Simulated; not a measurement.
The parent structure is MoSe2 in the 2H-MoS2 type structure (space group P6_3/mmc, No. 194; a = 3.305 Å, c = 13.091 Å; layered, stacked along the Cartesian z axis).

Computed with plane-wave PAW DFT at the r2SCAN+rVV10 level (unnamed code 500 eV), no spin-orbit coupling, earlier PAW set.

For the base:

The volume per atom is 20.64 Å³, the gap character comes out as indirect, Γ → k = (0.182, 0.182, 0) in the run's primitive reciprocal basis and the band gap is 0.98 eV. The smallest direct gap comes out as 1.49 eV.

Now apply this change: cell and atoms relaxed at a pressure of 15 GPa.

Problem. Estimate the effect on the volume per atom, gap character, band gap and smallest direct gap.

Solution. The volume per atom falls by 3.30 Å³, from 20.64 Å³ to 17.34 Å³; the gap character is still indirect, Γ → k = (0.182, 0.182, 0) in the run's primitive reciprocal basis; the band gap shrinks by 0.59 eV to 0.39 eV; the smallest direct gap drops by 0.048 eV (1.49 eV → 1.45 eV).

Load acts through the strain it causes; cell and atoms are relaxed under it. No phonon test of stability was made. Competing high-pressure phases were not computed.
